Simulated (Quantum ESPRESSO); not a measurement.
Quantum ESPRESSO is run on a (001) slab of InAs (cut from a parent of space group no. 216; 4 atoms in the cell), and the run fails. The aim is a self-consistent single point with DFT, PBE, plane waves, GBRV 1.5 ultrasoft (PBE) pseudopotentials.

Cell that was meant: a = 4.4082 Å, b = 6.2341 Å, c = 18.5803 Å, α = 90.00°, β = 90.00°, γ = 135.00°.

Part of the input:

```fortran
/
ATOMIC_SPECIES
As    74.9216  as_pbe_v1.uspp.F.UPF
In   114.8180  In.pbe.UPF
CELL_PARAMETERS {alat}
   1.0000000000     0.0000000000     0.0000000000
  -1.0000000000     1.0000000000     0.0000000000
```

Log, with long lists cut:

```
 %%%%%%%%%%%%%%%%%%%%%%%%%%%%%%%%%%%%%%%%%%%%%%%%%%%%%%%%%%%%%%%%%%%%%%%%%%%%%%
     Error in routine readpp (1):
     file ./In.pbe.UPF not found
 %%%%%%%%%%%%%%%%%%%%%%%%%%%%%%%%%%%%%%%%%%%%%%%%%%%%%%%%%%%%%%%%%%%%%%%%%%%%%%

     stopping ...
```

From the messages shown, name the fault and mend the input.

The fault is a potential or basis that cannot be found. The input names a file or set that is not where the program looks, or that does not exist under that name. To fix it, correct the name or place the file. The program stopped before any SCF iteration.

The sound input it was made from differs as follows (other fixes are possible):
```diff
-In   114.8180  In.pbe.UPF
+In   114.8180  in_pbe_v1.4.uspp.F.UPF
```

With that input, the run converged in 21 iterations: free energy E − TS -4726.1920 eV; Fermi level (on the code's own zero) -1.30 eV; pressure averaged over the cell with its vacuum -0.38 GPa; largest force (vector length) 0.716 eV/Å (DFT, PBE, plane waves, GBRV 1.5 ultrasoft (PBE) pseudopotentials).

On the sound input: the starting cell comes from a database of computed structures (which also holds hypothetical and non-ambient phases and stackings), without a prior relaxation at this level. The slab is cut from that crystal, and its faces are unrelaxed. Its lattice was rescaled in the plane by a random factor within 2.5 % of one. Spin polarisation is off, though cut faces can carry moments; the slab shows no gap. The two faces of this cut differ, and no dipole correction was used.
